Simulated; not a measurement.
## PBE against PBEsol: HgTe, strain tensor (xx, yy, zz, yz, xz, xy) = (−0.27, −0.88, +3.43, −1.02, −0.19, −0.73) %

Take HgTe in the zinc blende structure (space group F-43m, No. 216; a = 6.6507 Å) as the base. Axes: x, y, z lie along the cube axes.

(Cell as relaxed with PBE.)

Levels (PAW): PBE (420 eV, scalar-relativistic without spin-orbit coupling); PBEsol (420 eV, no spin-orbit coupling).

Each level relaxes its own structure.

```
base                      PBE    PBEsol
-------------------  --------  --------
volume per atom      36.77 Å³  34.48 Å³
lattice parameter a   6.651 Å   6.510 Å
band gap                 zero      zero
```

It is then changed as follows: strain tensor (xx, yy, zz, yz, xz, xy) = (−0.27, −0.88, +3.43, −1.02, −0.19, −0.73) %; the atoms relax in the strained cell.

| quantity | PBE | PBEsol |
|---|---|---|
| energy relative to the base (free energy F) | +5.2 meV/atom | [?] |
| pressure (mean of the normal stresses, compression positive) | -0.7 GPa | [?] |
| valley order (the lowest conduction-band minima on the path, energy above the VBM, named in the base's zone) | Γ 0.03 eV; L along [111] 0.52 eV; L along [1-1-1] 0.64 eV; L along [11-1] 0.68 eV | [?] |
| shortest interatomic distance | 2.892 Å | [?] |
| largest internal atomic displacement | 0.015 Å | [?] |

Task: Predict the PBEsol column.

Result: 
- energy relative to the base (free energy F), PBEsol: +5.6 meV/atom
- pressure (mean of the normal stresses, compression positive), PBEsol: -0.9 GPa
- valley order (the lowest conduction-band minima on the path, energy above the VBM, named in the base's zone), PBEsol: Γ 0.03 eV; L along [111] 0.44 eV; L along [1-1-1] 0.57 eV; L along [11-1] 0.62 eV
- shortest interatomic distance, PBEsol: 2.836 Å
- largest internal atomic displacement, PBEsol: 0.017 Å

PBE's energy relative to the base lies 0.4 meV/atom below PBEsol's; PBE's pressure lies 0.2 GPa above PBEsol's; both order the valleys alike; PBE's shortest interatomic distance lies 0.056 Å above PBEsol's (2.0 %). Neither level is exact; PBEsol is the comparison here, not a measurement.

Spin-orbit coupling, missing from the scalar runs, can matter with Hg and Te. Whether these cells are dynamically stable was not tested. The final runs are not spin-polarised. Gaps under 0.05 eV, about the width of the smearing, are given as zero. A zero or small gap of HgTe can be the functional's error rather than a property of the material.
